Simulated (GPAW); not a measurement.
# A short convergence ladder for Sn (I4_1/amd, 2 atoms in the cell)

```xyz
2
Lattice="-2.9237 2.9237 1.5948 2.9237 -2.9237 1.5948 2.9237 2.9237 -1.5948" Properties=species:S:1:pos:R:3 pbc="T T T"
Sn     2.9237     0.0000     0.7974
Sn     0.0000     0.0000     0.0000
```

Base method: PBE, GPAW PAW datasets PBE (gpaw-data 1.0.1) (plane waves; GPAW).

Base settings: mode = pw; ecut = 600 eV; xc = PBE; kpts = 5 5 5; mesh shift (steps) = 0 0 0; occupations.name = methfessel-paxton; occupations.width = 0.1 eV; occupations.order = 0; nbands = -6; convergence.forces = 0.001 eV/Å.

**Zone-centre phonons against the cutoff**

In this ladder: symmetry.symmorphic = default; symmetry.tolerance = default; convergence.density = 1e-05 e/electron; symmetry.point_group = false; displacement = 0.02 Å.

The mesh stays at the base's, so the ladder's end is converged at best in this setting alone.

Frequencies are those of the unrelaxed cell, without the LO-TO term of polar crystals.

Only quantities that move along the ladder and can be compared are tabulated.

| ecut | highest zone-centre frequency (cm⁻¹) |
|---|---|
| 300 eV | 90.2 |
| 360 eV | 90.4 |
| 510 eV | 90.5 |
| 600 eV | 91.7 |

Coarsest ecut that holds the highest zone-centre frequency within 1 cm⁻¹: not settled: the last two steps still differ by 1.2 cm⁻¹, over half the tolerance, so the ladder does not show it.

On the base run: the starting cell has typed, rounded lattice constants, without a prior relaxation at this level. Its lattice was rescaled by up to half a per cent. Without a gap this mesh is coarse (it stands for a supercell whose shortest vector is 16 Å).
